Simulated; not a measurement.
Worked example: self-consistent single point of Mg (P-3m1, 2 atoms in the cell) in the unnamed code.

Level of theory: LDA (PW92), default PAW files made with PBE (plane waves; the unnamed code).

The change in words: lattice scaled by 0.98; kpoints.mp_grid.grid: 12 12 7 → 9 9 5; scf.occupations.width: 0.0073 Ry → 0.0037 Ry. Reference geometry:
```
Mg
1.0
    1.60018    -2.77160     0.00000
    1.60018     2.77160     0.00000
    0.00000     0.00000     5.19437
Mg
2
Cartesian
  1.60018   0.92387   1.34859
  1.60018  -0.92387   3.89578
```

Reference input (self-consistent single point, DFT, LDA (PW92), plane waves, default PAW files made with PBE): basis.ecutwfc = 30.9 Ry; kpoints.mp_grid.grid = 12 12 7; hamiltonian.xc = lda; hamiltonian.pseudopotentials = {kind: paw} (the program's default PAW files); scf.occupations.method = fermi_dirac; scf.occupations.width = 0.0073 Ry. This run's input differs from it in these lines:

Unnamed-code input:
```diff
@@ -3,8 +3,8 @@
   lattice:
-    - [1.60018500, -2.77160200, 0.00000000]
-    - [1.60018500, 2.77160200, 0.00000000]
-    - [0.00000000, 0.00000000, 5.19437000]
+    - [1.56818100, -2.71617000, 0.00000000]
+    - [1.56818100, 2.71617000, 0.00000000]
+    - [0.00000000, 0.00000000, 5.09048300]
   atoms:
-    - { symbol: Mg, position_ang: [1.60018500, 0.92386918, 1.34859351] }
-    - { symbol: Mg, position_ang: [1.60018500, -0.92386918, 3.89577750] }
+    - { symbol: Mg, position_ang: [1.56818100, 0.90539181, 1.32162174] }
+    - { symbol: Mg, position_ang: [1.56818100, -0.90539181, 3.81786225] }
 basis:
@@ -12,3 +12,3 @@
 kpoints:
-  mp_grid: { grid: [12, 12, 7] }
+  mp_grid: { grid: [9, 9, 5] }
 hamiltonian:
@@ -17,3 +17,3 @@
 scf:
-  occupations: { method: fermi_dirac, width: 0.0073 Ry }
+  occupations: { method: fermi_dirac, width: 0.0037 Ry }
 output:
```

Log, with long lists cut:

```
SCF iter   1: F=—  HF=-3803.207887 eV  |F-HF|=—  |Δ(HF+E_count)|=         —  Δρ=6.45e-3  dr2=6.26e-3  ethr=1.77e-3  ⟨swp⟩=5.7  Hψ=3668  notcnv=0
all-band conjugate gradients solve this SCF's bands
preconditioner: auto → none
SCF iter   2: F=—  HF=-3803.200173 eV  |F-HF|=—  |Δ(HF+E_count)|=   7.71e-3  Δρ=2.51e-3  dr2=1.31e-3  ethr=3.13e-5  ⟨swp⟩=2.0  Hψ=1793  notcnv=0
SCF iter   3: F=—  HF=-3803.199661 eV  |F-HF|=—  |Δ(HF+E_count)|=   5.12e-4  Δρ=4.28e-4  dr2=6.92e-5  ethr=6.55e-6  ⟨swp⟩=2.0  Hψ=1100  notcnv=0
SCF iter   4: F=—  HF=-3803.199674 eV  |F-HF|=—  |Δ(HF+E_count)|=   1.33e-5  Δρ=3.30e-5  dr2=2.45e-7  ethr=3.46e-7  ⟨swp⟩=1.2  Hψ=717  notcnv=0
iter 5 did not close the SCF: its close was put off for the readings that it lacked (scf_convergence_deferred on its scf_iter line)
SCF iter   5: F=-3803.199674 eV  HF=-3803.199674 eV  |F-HF|=5.93e-8  |Δ(HF+E_count)|=   2.14e-7  Δρ=6.32e-6  dr2=6.77e-8  ethr=1.22e-9  ⟨swp⟩=2.0  Hψ=1213  notcnv=0
SCF iter   6: F=-3803.199674 eV  HF=-3803.199674 eV  |F-HF|=1.04e-8  |Δ(HF+E_count)|=   1.88e-8  Δρ=2.64e-6  dr2=1.20e-8  ethr=3.38e-10  ⟨swp⟩=2.9  Hψ=2246  notcnv=0
SCF 1 converged in 6 iterations: F = -3803.199674 eV  dr2 = 1.20e-8
Free energy (F): -3803.199674 eV
Internal energy: -3803.193229 eV  (E = F + TS)
E sigma→0 (E₀):  -3803.196451 eV
Entropy (-TS):   -0.006446 eV (-3.223 meV/atom)
Fermi energy:    5.883674 eV
--- Forces (eV/Å), atoms counted from 1 ---
  atom   1  Mg     0.00000000     0.00000000    -0.14451251
  atom   2  Mg    -0.00000000    -0.00000000     0.14451251
--- Stress (GPa, compression-positive) ---
       -0.208218      -0.000000      -0.000000
        0.000000      -0.208218       0.000000
        0.000000       0.000000       0.054933
  P = ⅓ Tr σ = -0.1205 GPa (-1.205 kbar)
  The stress holds the Pulay correction. Without it, at fixed plane waves, as pw.x and ABINIT print it: P = -0.1238 GPa
```

The run converged in 6 iterations. Against the reference run the free energy drops by 2.0 meV/atom, the pressure goes from -2.18 to -0.12 GPa and the largest force goes from 0.117 to 0.145 eV/Å. These differences aren't the effect of compression alone: the narrower smearing takes the entropy term (-TS) from -14.0 to -3.2 meV/atom, which raises the free energy, and the coarser k-mesh at this narrower smearing can shift the energy by as much as the small drop seen here, and the stress as well. The full log also holds: “iter 5 did not close the SCF: its close was put off for the readings that it lacked (scf_convergence_deferred on its scf_iter line)”.

The starting cell has typed, rounded lattice constants, without a prior relaxation at this level. Its lattice was rescaled by up to half a per cent. One atom was moved a little off its site on purpose. For this run, on top of that: lattice scaled by 0.98. The unnamed code's pressure includes its estimate of the finite-basis (Pulay) stress.
